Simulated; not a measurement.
Cost against accuracy: vacuum between outermost atoms (Å) for a (110) slab of TePb (cut from a parent of space group no. 225; 16 atoms in the cell)

Cell: a = 6.6072 Å, b = 9.3440 Å, c = 18.9386 Å, α = 90.00°, β = 90.00°, γ = 90.00°.

Method of the run: PBE, PAW files (plane waves).

Base settings: kpoints.mp_grid.grid = 3 2 1; hamiltonian.xc = pbe; hamiltonian.pseudopotentials = {kind: paw} (the program's default PAW files); scf.occupations.method = cold; scf.occupations.width = 0.05 eV.

Misses are taken against the tightest run, 28.0, which need not be fully converged itself. The energy is the free energy per atom.

The count of work is k-points × plane waves × bands × iterations; it is no time, and leaves out set-up, grids and terms that scale otherwise. Core times come from one kind of shared machine and are given to one figure; runs under 30 s give none.

The starting cell comes from a database of computed structures (which also holds hypothetical and non-ambient phases and stackings), without a prior relaxation at this level. The slab is cut from that crystal, and its faces are unrelaxed. Its lattice was rescaled in the plane by a random factor within 2.5 % of one. Spin-orbit coupling is off. Spin polarisation is off, though cut faces can carry moments; a gap of a slab can lie between surface states.

The runs (vacuum between outermost atoms (Å)): 3.0 | 4.0 | 5.0 | 6.0 | 8.0 | 10.0 | 12.0 | 15.0 | 18.0 | 22.0 | 28.0.

**Question.** Which is the coarsest setting among those run that, with all tighter ones, holds the energy within 2 meV/atom of the reference, and what does it save?

**Answer.** 8.0, off by 0.62 meV/atom; it needs 0.39 of the reference's count of work and about 0.4 of the reference's time.

**Question.** What does the step from 6.0 to 22.0 buy?

**Answer.** It takes the miss in the energy from 4.6 to 0.00 meV/atom, for 2.2 times the count of work and roughly 2 times the time.

```csv
vacuum between outermost atoms (Å),energy less reference (meV/atom),largest difference in the force on any atom (eV/Å),gap on the mesh less reference (eV),count of work / reference,core time / reference (rough)
3.0,-96.25,0.839,0.143,0.26,–
4.0,-35.73,0.316,0.059,0.31,–
5.0,-12.33,0.096,-0.024,0.34,–
6.0,-4.56,0.032,-0.028,0.37,0.3
8.0,-0.62,0.004,-0.009,0.39,0.4
10.0,-0.08,0.001,-0.002,0.48,0.5
12.0,-0.01,0.000,0.000,0.54,0.5
15.0,0.00,0.000,0.000,0.63,0.6
18.0,0.00,0.000,0.000,0.71,0.7
22.0,0.00,0.000,0.000,0.83,0.8
28.0,0.00,0.000,0.000,1.0,1
```

Keys are those of the program.
